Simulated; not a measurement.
## Point defect Si interstitial in metastable TiSi2 (Cmcm)

All values below come from PBE, PAW (plane waves to 420 eV). Details: 144-site cell; 3×3×4 shifted k-points; start: void with 5Si nearest; no Hubbard U; finite-size errors of tenths of an eV; the relaxation kept the symmetry of the starting site; relaxed from one start, so a lower configuration may exist; flagged in the runs: a host that isn't quite at rest in this cell.

Neighbours after relaxation, in Å: of the Si atom: Si 2.22, Si 2.27, Si 2.27, Si 2.27, Si 2.27.

Formation energies E_f are those of the neutral cell. Chemical conditions: Si-rich (Δμ(Si) = 0.00 eV; only phases computed here count, gases as isolated molecules at 0 K); Ti-rich (Δμ(Si) = -0.15 eV, bounded by TiSi (Pnma); only phases computed here count, gases as isolated molecules at 0 K). Reference phases: Si: silicon.

The name describes the start; the neighbours show where the added atom ended.

```csv
charge,moment (μB),largest move off a lattice site (Å),"E_f, Si-rich (eV)","E_f, Ti-rich (eV)"
0,not spin-polarised,0.46,4.29,4.44
```

Flagged in the runs: a host that isn't quite at rest in this cell.
